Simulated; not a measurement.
# BP (R3m): band-edge transport data

Consider the following.

```xyz
2
Lattice="0.0302 2.2531 2.2531 2.2531 0.0302 2.2531 2.2531 2.2531 0.0302" Properties=species:S:1:pos:R:3 pbc="T T T"
B      0.0030     0.0030     0.0030
P      1.1312     1.1312     1.1312
```

Level of theory: PBE with spin-orbit coupling, rigid bands (plane waves, PAW). Condition of this run: biaxial stress in (111) of 8 GPa (compression positive) (the target of the relaxation). Geometry: cell and atoms relaxed with PBEsol, then loaded as said.

| Property | Value |
|---|---|
| band gap | 1.07 eV |
| electron conductivity mass (300 K, dilute) | 0.35 mₑ |
| hole conductivity mass (300 K, dilute) | 0.38 mₑ |
| effective density of states N_c (300 K) | 4.9e19 cm⁻³ |
| effective density of states N_v (300 K) | 1.4e19 cm⁻³ |
| density-of-states mass, electrons | 1.57 mₑ |
| density-of-states mass, holes | 0.68 mₑ |
| Seebeck coefficient, n-type 1e19 cm⁻³, 300 K | -355 μV/K |
| best n-type power factor at 300 K for τ = 10 fs (best axis; densities from 1e16 to 1e21 cm⁻³ tried, whether or not they can be reached) | 22 μW/(cm·K²) at 1e20 cm⁻³ |
| Seebeck coefficient, p-type 1e19 cm⁻³, 300 K | 282 μV/K |

Rigid bands; masses and Seebeck coefficients take one relaxation time τ for all states and one kind of carrier; polarons and phonon drag are left out. Geometry: cell and atoms relaxed with PBEsol.
